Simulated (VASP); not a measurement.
**InAs: transverse stress against strain**

InAs (zinc blende, F-43m, 28.479 Å³/atom and stress up to 0.05 GPa in the relaxed cell, cube axes along x, y and z) under an equal strain ε along x and y, with z held. r2SCAN in VASP (plane waves, PAW), 480 eV, 10×10×10 Γ-centred mesh, Gaussian smearing 0.05 eV; ions are relaxed, or left where forces stay under 0.02 eV/Å, within the symmetry of each cell. Stress is positive for a compressed cell.

Here s stands for strain and y for stress zz.

| strain (%) | stress zz (GPa) |
|---|---|
| -3.00 | ? |
| -1.50 | 1.53 |
| -1.00 | 1.01 |
| -0.50 | 0.52 |
| 0.00 | 0.05 |
| 0.50 | -0.38 |
| 1.00 | -0.78 |
| 1.50 | -1.19 |

The 7 complete rows are fitted with a straight line, y against s. Means: s 0, y 0.109. About the means, the sum of products is -6.3200 and the sum of squares of s is 7.0000; the slope is their ratio. Least squares gives y = 0.109 - 0.9029·s. Residuals (row less fit): 0.067, -0.002, -0.040, -0.059, -0.038, 0.014, 0.055; standard error 0.053 (degrees of freedom: 5). The slope gives the elastic constant 2C12 = 90 ± 2 GPa (± standard error of the fit, which holds the terms cut off).

Task: Estimate the missing y (s = -3.00); what did the run itself give?

Result: y = 0.109 - 0.9029 × (-3.0) = 2.818 GPa. The calculation gives 3.32 GPa, 0.502 GPa above the prediction (11.1 % of the range of y in the table). The row lies outside the fitted rows, so this is an extrapolation. From the scatter of the fitted rows alone, a prediction at this place has a standard error of 0.083 GPa, so the miss is 6.0 times that.

A polynomial of degree 2 through the 12 other runs of the series gives 3.27 there, so most of the miss is curvature that the fit leaves out. This level leaves no gap over 0.05 eV at strain 0.50, 1.00 %. Rows are the converged runs of the series near zero and its far end, less any whose ions stayed unrelaxed beside relaxed ones; series whose fitted rows scatter by over a few per cent of the range, as at a crossing or softening among them, aren't shown in this form. Most that stay on the fit to the last digits aren't either.
